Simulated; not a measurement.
Candidates (primitive cells; geometry: cell and atoms relaxed with PBEsol):
A. KZnF3 (Pm-3m), a = b = c = 4.0523 Å, α = β = γ = 90.00°
B. KMgH$_{3}$ (Pm-3m), a = 3.9764 Å, b = 3.9764 Å, c = 3.9764 Å, α = 90.00°, β = 90.00°, γ = 90.00°
C. Ca₃PN (Pm-3m), a = b = c = 4.663 Å, α = β = γ = 90.00°
D. KMgF3 (Pm-3m), a = b = c = 3.991 Å, α = β = γ = 90.00°
E. CaTiO$_{3}$ (Pm-3m), a = 3.841 Å, b = 3.841 Å, c = 3.841 Å, α = 90.00°, β = 90.00°, γ = 90.00°

Put the candidates in order of band gap, lowest first, for the program with PBEsol, rigid bands.

C (0.70 eV), E (1.89 eV), B (2.36 eV), A (3.71 eV), D (7.12 eV)

Spin-orbit coupling is left out.

CaTiO3 (Pm-3m): a high-temperature phase held by its symmetry. Formula and space group known from diffraction (Crystallography Open Database), not checked to be the room-temperature form: Ca3PN (Pm-3m), KMgF3 (Pm-3m), KMgH3 (Pm-3m), KZnF3 (Pm-3m).
